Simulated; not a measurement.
A 63-atom cell of Ga vacancy + Si on the Ga site in zinc-blende GaSb, charge 0, off equilibrium (a step of a relaxation). All values below come from PBE, PAW (plane waves to 420 eV). 2×2×2 shifted k-points, no spin polarisation. The relaxation began from host sites, with small random moves.

```
63
Lattice="12.425 0.000 0.000 0.000 0.000 -12.425 0.000 12.425 0.000" Properties=species:S:1:pos:R:3 pbc="T T T"
Si     0.009     3.104    -3.047
Ga     3.053     3.109     0.027
Ga     3.088     0.044    -3.071
Sb     1.587     4.637    -1.509
Sb     1.609     1.531    -4.657
Sb     4.666     1.554    -1.547
Sb     4.657     4.657    -4.651
Ga     0.004     6.210     0.008
Ga    -0.009     9.321    -3.105
Ga     3.112     9.316    -0.006
Ga     3.101     6.209    -3.113
Sb     1.606    10.889    -1.530
Sb     1.556     7.758    -4.664
Sb     4.652     7.765    -1.548
Sb     4.657    10.880    -4.663
Ga    -0.004     0.005    -6.218
Ga     0.003     3.115    -9.317
Ga     3.110     3.098    -6.213
Ga     3.106     0.002    -9.310
Sb     1.556     4.651    -7.764
Sb     1.532     1.497   -10.877
Sb     4.654     1.549    -7.760
Sb     4.652     4.659   -10.867
Ga     0.000     6.222    -6.213
Ga    -0.008     9.316    -9.316
Ga     3.106     9.310    -6.211
Ga     3.106     6.204    -9.316
Sb     1.550    10.864    -7.762
Sb     1.550     7.767   -10.880
Sb     4.661     7.760    -7.772
Sb     4.651    10.872   -10.875
Ga     6.212     0.006    -0.006
Ga     6.207     3.106    -3.099
Ga     9.357     3.150    -0.017
Ga     9.345    -0.048    -3.131
Sb     7.774     4.663    -1.553
Sb     7.759     1.547    -4.660
Sb    10.838     1.535    -1.508
Sb    10.873     4.666    -4.665
Ga     6.220     6.207     0.001
Ga     6.222     9.319    -3.106
Ga     9.312     9.313    -0.001
Ga     9.328     6.213    -3.104
Sb     7.764    10.863    -1.553
Sb     7.759     7.765    -4.665
Sb    10.866     7.759    -1.551
Sb    10.868    10.864    -4.658
Ga     6.214     0.005    -6.220
Ga     6.212     3.100    -9.313
Ga     9.323     3.107    -6.205
Ga     9.324     0.001    -9.312
Sb     7.764     4.668    -7.769
Sb     7.765     1.561   -10.877
Sb    10.866     1.560    -7.766
Sb    10.867     4.667   -10.874
Ga     6.221     6.209    -6.212
Ga     6.208     9.321    -9.311
Ga     9.316     9.323    -6.220
Ga     9.323     6.216    -9.312
Sb     7.764    10.875    -7.757
Sb     7.773     7.766   -10.867
Sb    10.873     7.771    -7.773
Sb    10.880    10.868   -10.875
```

Task: Which atoms (counted from 1) feel the largest forces, and how much energy is released by the end of this relaxation?

Result: 
```csv
atom,Fx,Fy,Fz,size (eV/Å)
Sb38,1.04,-0.26,-0.04,1.07
Sb5,-0.69,0.44,0.20,0.84
Ga2,0.35,-0.58,0.37,0.77
Sb4,-0.43,0.15,-0.51,0.69
Sb12,-0.61,0.07,0.13,0.63
Ga35,-0.23,0.55,0.14,0.61
```
Relaxation lowers the energy by 0.76 eV.
